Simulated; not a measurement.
HfGe$_{2}$ in the fluorite structure (space group Fm-3m, No. 225; a hypothetical phase, not in the database extracts checked)

```xyz
3
Lattice="0.0000 3.2258 3.2258 3.2258 0.0000 3.2258 3.2258 3.2258 0.0000" Properties=species:S:1:pos:R:3 pbc="T T T"
Hf     0.0000     0.0000     0.0000
Ge     1.6129     1.6129     1.6129
Ge     4.8388     4.8388     4.8388
```

Computed with DFT with PBE, PAW potentials and a 420 eV plane-wave cutoff, no spin-orbit coupling, earlier PAW set. k-mesh 13×13×13 (Γ-centred); smearing 0.05 eV (Fermi–Dirac).

- Volume per atom = 22.38 Å³
- Density = 8.01 g/cm³
- Band gap = zero
- Total energy = -8103.945 eV/atom (σ→0; compares only within this code and set-up)

Stability against distortions was not tested. The final runs are not spin-polarised. The density of states at the Fermi level is moderate, 0.77 states/eV per atom.
